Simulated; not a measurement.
Model: Si(100) 2x1 dimer surface, one row of 4 dimers, 5 layers, bottom layer H-capped and fixed, every top atom capped by H; cell 7.7 x 15.3 Å; two neighbouring H replaced by SH; about 5 Å thick over the host's atoms, 24 atoms held; the lower dihydride is canted and the layers over it are shifted sideways by a few tenths of an Å, alike in all states. Computed with PBE-D3(BJ) (plane waves to 420 eV, PAW). k mesh 2 x 1 x 1. The slab states were run without spin polarisation. No Hubbard U. A thicker slab, a larger cell or a denser mesh can move such energies by a tenth of an eV or more. Each barrier is the saddle point's height over the relaxed start (climbing-image NEB, finished by a saddle search where needed); no vibrational corrections are included. The saddle order is not shown. The ends were relaxed from one prepared geometry each.

Elementary step: the surface fragment of DMZ exchanges a second ligand with a neighbouring S-H group. It starts from the surface left by an earlier step (DMZ exchanges a ligand with a surface S-H group and alkane forms), after CH4 has left. Bonds to break: S(64)-H(65), Zn(a0)-C(a5). Bonds to form or keep: S(64)-Zn(a0), H(65)-C(a5).

Relaxed start, atoms near the reaction:

```csv
atom,x (Å),y (Å),z (Å)
Si(1),1.685,4.471,7.597
Si(3),-3.585,4.473,7.600
Si(5),1.050,6.381,6.382
Si(7),-2.974,6.396,6.395
H(30),1.171,4.451,9.003
H(31),-3.063,4.460,9.008
Si(32),1.683,8.319,7.551
Si(34),4.111,8.307,7.652
Si(36),1.048,10.239,6.366
H(60),1.110,12.115,9.002
S(62),-2.999,8.379,9.704
S(64),0.866,8.478,9.586
H(65),1.865,7.746,10.154
Zn(a0),-1.327,6.936,10.029
C(a5),-0.686,5.310,10.879
H(a6),-1.258,5.146,11.803
H(a7),-0.841,4.445,10.223
H(a8),0.380,5.380,11.126
```

Question: Predict the barrier and the reaction energy of this step.

Answer: Barrier 0.94 eV forward and 1.94 eV back, reaction energy -1.00 eV.

Question: How long are the bonds that change, at the top of the path?

Answer: 
```json
[
 {"pair": "S(64)-H(65)", "start (Å)": "1.36", "top (Å)": "1.62", "end (Å)": "3.17"},
 {"pair": "S(64)-Zn(a0)", "start (Å)": "2.72", "top (Å)": "2.42", "end (Å)": "2.15"},
 {"pair": "H(65)-C(a5)", "start (Å)": "3.60", "top (Å)": "1.60", "end (Å)": "1.10"},
 {"pair": "Zn(a0)-C(a5)", "start (Å)": "1.94", "top (Å)": "2.08", "end (Å)": "3.57"}
]
```

Here DMZ is dimethylzinc.
